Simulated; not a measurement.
Sn: element substitutions

Consider Sn (space group I4_1/amd, No. 141).

```yaml
crystal:
  lattice:
    - [-2.91656, 2.91656, 1.57902]
    - [2.91656, -2.91656, 1.57902]
    - [2.91656, 2.91656, -1.57902]
  atoms:
    - { symbol: Sn, position: [0.75000, 0.25000, 0.50000] }
    - { symbol: Sn, position: [0.00000, 0.00000, 0.00000] }
```

Each row replaces one element on all its sites; cell and atoms are relaxed.

Calculations: PBEsol (plane waves to 420 eV, PAW, no spin-orbit coupling), earlier PAW set.

```json
[
 {"change": "base", "shortest interatomic distance": "3.022 Å", "density": "7.34 g/cm³", "band gap": "zero"},
 {"change": "Sn → V", "shortest interatomic distance": "2.376 Å", "density": "6.31 g/cm³", "band gap": "zero"},
 {"change": "Sn → Cd", "shortest interatomic distance": "2.875 Å", "density": "7.93 g/cm³", "band gap": "zero"},
 {"change": "Sn → C", "shortest interatomic distance": "1.539 Å", "density": "3.56 g/cm³", "band gap": "4.04 eV"}
]
```

Stability against distortions was not tested. As relaxed here, V and Cd are hypothetical phases, not in the database extracts checked. Starting moments died away, wholly or in part, for Sn → V; another magnetic solution may exist. The final runs are not spin-polarised. C (to Fd-3m) changed shape or symmetry markedly on relaxing and may have left the parent's structure type.

The program is a quantum-chemistry and plane-wave code.
